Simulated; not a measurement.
Input:

```
CELL_PARAMETERS angstrom
      0.00000     0.00000    -2.81338
     -1.43573     2.03043    -1.40669
      1.43573     2.03043    -1.40669
ATOMIC_POSITIONS crystal
  Al 0.00000 0.00000 0.00000
```

No spin polarisation.

The values are results of PBEsol, no spin-orbit coupling, earlier PAW set, not measurements. Settings: 28×28×28 k-points, 0.1 eV Fermi–Dirac smearing.

Task: Predict the band gap and in-plane stress.

Result: 
- Band gap = zero
- Mean in-plane stress (compression positive) = -1.4 GPa

A biaxial case was relaxed in a doubled cell and then solved in the primitive one. The cells carry an imposed strain or load. Stability against distortions was not tested. The cell was made from Al in the fcc (Cu type) structure (space group Fm-3m, No. 225) by this change: biaxial strain +1.14 %, plane normal [110], only partly relaxed out of plane (along z), where a tension of 0.27 GPa remains.
